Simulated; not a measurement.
System: interstitial H in Li2S (Fm-3m) (charge state +1). The step: one H atom jumps by itself; the atom moves 1.88 Å along (0.00, -0.23, -0.23) of the unit cell; the moving atom starts with neighbours S at 1.37 Å and ends with S at 1.37 Å. A PBE band (plane-wave PAW, the Γ point alone, 96 host sites, 27 SCF runs with any check of the saddle's order, static, no finite-size correction) gives a forward barrier of 0.051 eV. The saddle point's order was not checked, and it lies on a symmetry element of the cell, where a band can be held. The charge state is imposed; whether it is stable for some Fermi level was not computed. Sites that were not tried may lie lower.

Single points at the band's start and saddle point can refine it. Rough cost of one point, in units of the band's mean SCF on the same machine:

```tsv
Level	Cost of one point
PBE, a 2×2×2 k-point mesh shifted by half a step	about 7
r2SCAN at 500 eV, the Γ point alone	about 4
HSE06, Γ point alone	about 20
```

Question: Which of these move the barrier by more than 0.1 eV, and how far does each move it?

Answer: Not one does. PBE, a 2×2×2 k-point mesh shifted by half a step: 0.00 eV; r2SCAN at 500 eV, the Γ point alone: +0.02 eV; HSE06, Γ point alone: +0.01 eV. Each functional is compared with PBE at the same k-points.

The program is an electronic-structure code.
